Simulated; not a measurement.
## MgB2: energy against strain

MgB2 (AlB2 type, P6/mmm, 9.623 Å³/atom and stress up to 0.01 GPa in the relaxed cell, c along z) under a strain ε along a direction in the basal plane (axis x), the other axes held. PBE in a plane-wave DFT program (PAW, default set), 420 eV, 22×22×16 Γ-centred mesh, Fermi-Dirac smearing 0.10 eV; ions are relaxed, or left where forces stay under 0.02 eV/Å, within the symmetry of each cell.

Here s stands for strain and y for E less E0.

```csv
strain (%),E less E0 (meV/atom)
-3.00,?
-1.50,2.89
-1.00,1.27
-0.50,0.31
0.00,0.00
0.50,0.33
1.00,1.30
1.50,2.88
```

Using a parabola, estimate the missing y at s = -3.00 from the other rows, showing the fit.

Least squares gives y = 0.000 + 0.0036·s + 1.2824·s². Residuals (row less fit): 0.010, -0.009, -0.009, 0.000, 0.008, 0.014, -0.011; standard error 0.013 (degrees of freedom: 4). Twice the quadratic coefficient over the volume, 2 × 1.2824 meV × 10⁴ × 0.1602 / 9.623 Å³, is the elastic constant C11 = about 430 GPa. At the withheld row, y = 0.000 + 0.0036 × (-3.0) + 1.2824 × (-3.0)² = 11.531 meV/atom. The calculation gives 11.77 meV/atom, 0.239 meV/atom above the prediction (2.0 % of the range of y in the table). The row lies outside the fitted rows, so this is an extrapolation. From the scatter of the fitted rows alone, a prediction at this place has a standard error of 0.048 meV/atom, so the miss is 5.0 times that.

A polynomial of degree 3 through the 12 other runs of the series gives 11.81 there, so most of the miss is curvature that the fit leaves out. In a metal these values are sensitive to mesh and smearing; energies are taken to zero smearing, stresses follow the free energy. Rows are the converged runs of the series near zero and its far end; series whose fitted rows scatter by over a few per cent of the range, as at a crossing or softening among them, aren't shown in this form, nor equations of state whose B0' disagrees with the runs' pressures. Most that stay on the fit to the last digits aren't either.
